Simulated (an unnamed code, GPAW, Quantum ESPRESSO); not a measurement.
One structure in several programs: NbNi6Mo (Pmm2, 8 atoms in the cell)

Self-consistent single point.

```
NbNi6Mo
1.0
    4.22503     0.00000     0.00000
    0.00000     5.04108     0.00000
    0.00000     0.00000     4.48044
Nb Ni Mo
1 6 1
Direct
  0.00000   0.00000   0.65388
  0.00000   0.50000   0.66836
  0.50000   0.00000   0.31901
  0.50000   0.74499   0.84385
  0.50000   0.25501   0.84385
  0.00000   0.74367   0.16058
  0.00000   0.25633   0.16058
  0.50000   0.50000   0.34988
```

Shared settings, as the unnamed code writes them: kpoints.mp_grid.grid = 3 3 3; scf.occupations.method = gaussian; scf.occupations.width = 0.05 eV. Potentials and cutoffs stand in the table.

```
code                                                              model  pressure (GPa)  largest force (eV/Å)  cutoff
----------------  -----------------------------------------------------  --------------  --------------------  ------
unnamed                                 PBEsol, PAW files made with PBE           -5.27                 0.204  420 eV
Quantum ESPRESSO           PBEsol, PSlibrary PAW (PBE) pseudopotentials           -5.19                 0.198   55 Ry
GPAW              PBEsol, GPAW PAW datasets PBEsol (made by gpaw-setup)           -3.66                 0.204  850 eV
```

Size of the force on each atom (eV/Å): Sizes of forces hide their directions.

```json
[
 {"code": "unnamed code", "Nb1": "0.028", "Ni2": "0.204", "Ni3": "0.136", "Ni4": "0.134", "Ni5": "0.134", "Ni6": "0.151", "Ni7": "0.151", "Mo8": "0.098"},
 {"code": "Quantum ESPRESSO", "Nb1": "0.021", "Ni2": "0.198", "Ni3": "0.134", "Ni4": "0.135", "Ni5": "0.135", "Ni6": "0.147", "Ni7": "0.147", "Mo8": "0.105"},
 {"code": "GPAW", "Nb1": "0.011", "Ni2": "0.204", "Ni3": "0.152", "Ni4": "0.160", "Ni5": "0.160", "Ni6": "0.152", "Ni7": "0.152", "Mo8": "0.118"}
]
```

On the unnamed code's run: spin polarisation is off.

The spread over the programs that give each value: pressure within 1.61 GPa; largest force within 0.006 eV/Å.

The unnamed code's pressure is given at a fixed set of plane waves, as the other plane-wave codes print theirs; with its correction for the finite basis it is -5.22 GPa. In the pressure, GPAW (by 1.53) lies more than 1 GPa from the median of the plane-wave programs.

On the base mesh (4 3 4) the same programs gave: the unnamed code pressure -5.36 GPa; Quantum ESPRESSO pressure -5.27 GPa; GPAW pressure -3.75 GPa. The forces are not converged on the 3 3 3 mesh: on the base mesh the force on Ni2 is only 0.09 eV/Å in the unnamed code and 0.08 eV/Å in GPAW, so the close agreement in the largest force does not make its value reliable.

The starting cell comes from a database of computed structures (which also holds hypothetical and non-ambient phases and stackings), without a prior relaxation at this level. Its lattice was rescaled by a random factor within 2.5 % of one.

Left out of this page: CP2K (on another mesh).

Keys are those of the unnamed code.
